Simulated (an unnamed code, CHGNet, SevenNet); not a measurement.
**MoS2 (R3m, No. 160, 3 atoms in the cell; start mp-1434; the layered 3R polytype, a known phase; the more common 2H polytype has another space group): properties by level of theory**

```csv
level (code),equilibrium lattice constant a (Å),lattice parameter c (Å)
CHGNet-r²SCAN,3.185,19.570
SevenNet-l3i5,3.189,22.706
PBE (unnamed code),3.185,22.163
PBEsol (unnamed code),3.143,18.853
```

Caveats: the crystal is layered, and c depends on the weak binding between the layers, for which PBE and PBEsol were run without a dispersion correction, so c differs far more between levels than a does; the relaxation could not lower the start's symmetry, so the cell can be a saddle point above a distorted one (CHGNet-r²SCAN, SevenNet-l3i5, PBE, PBEsol). The unnamed code's density-functional and Hartree–Fock values are scalar-relativistic unless marked +SOC, with PAW data made under PBE.

The crystal itself was run without spin with PBE, PBEsol; a magnetic state was not tried in these runs.

The computed numbers hold no vibrational or temperature effects.

The start mp-1434 is a Materials Project structure.

The unnamed code is a program for electronic structure.
